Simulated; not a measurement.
Model: Si(111) 1x1 surface, 6 top atoms, 3 bilayers, bottom bilayer H-capped and fixed, every top atom capped by H; cell 11.5 x 6.6 Å; two neighbouring H replaced by OH; about 7 Å thick over the host's atoms, 18 atoms held. Level of theory: PBE-D3(BJ) (plane waves to 420 eV, PAW). k mesh 1 x 2 x 1. The slab states were run without spin polarisation. Slab thickness, cell and mesh are as stated and are not converged limits. No zero-point or entropy terms are included. Each state was relaxed from one prepared geometry.

End state of this step: H2O attacks the fragment of SiF4 (once exchanged) and HF forms. Atoms near the product:

```csv
atom,x (Å),y (Å),z (Å)
H(29),3.855,0.053,11.015
H(44),7.658,0.016,10.999
Si(a0),5.515,-3.104,12.682
F(a2),7.259,0.301,13.717
F(a3),5.524,-1.512,12.983
F(a4),3.982,-3.524,12.921
O(b0),6.498,-3.742,13.769
H(b1),6.637,-0.383,13.489
H(b2),6.768,-4.686,13.733
```

Task: What energy does it take to move HF into the gas, one a cell, with the surface relaxed behind it, and what are its closest contacts before it leaves?

Result: 0.48 eV. Its closest contacts, periodic copies included: H(b1)...F(a3) 1.66 Å, F(a2)...H(b2) 1.72 Å, H(b1)...H(b2) 2.35 Å. Both contacts with H(b2) are to its copy in the next cell along the 6.6 Å side. HF thus bridges two copies of the fragment, and the energy holds for this dense coverage, not for a lone fragment.
